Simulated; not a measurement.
Consider SnO in the litharge type structure (space group P4/nmm, No. 129; a = 3.837 Å, c = 4.759 Å; layered, stacked along the Cartesian z axis). Axes: x, y, z lie along a, b, c of the conventional cell.

Calculations: PBE-D3(BJ) (plane waves to 420 eV, PAW, scalar-relativistic without spin-orbit coupling).

Before the change:

| Quantity | Result |
|---|---|
| Band gap | zero |
| Pressure | 0.0 GPa |
| Shortest interatomic distance | 2.241 Å |

One thing is altered: tensor shear ε_yz = −0.62 % (engineering shear γ = -0.0124), atoms relaxed at fixed cell.

Question: Estimate the effect on the largest internal atomic displacement.

Answer: The largest internal atomic displacement amounts to 0.011 Å.

Question: How does this affect the energy relative to the base?

Answer: The energy stays essentially unchanged.

Question: What happens to the band gap?

Answer: The band gap stays zero.

Question: What happens to the pressure?

Answer: The pressure (mean of the normal stresses, compression positive) is still 0.0 GPa.

Question: Estimate the effect on the shortest interatomic distance.

Answer: The shortest interatomic distance is nearly the same (2.241 Å against 2.240 Å).

The cells carry an imposed strain or load. No phonon test of stability was made. The final runs are not spin-polarised. A zero or small gap of SnO can be the functional's error rather than a property of the material.

The program is a code for electronic structure.
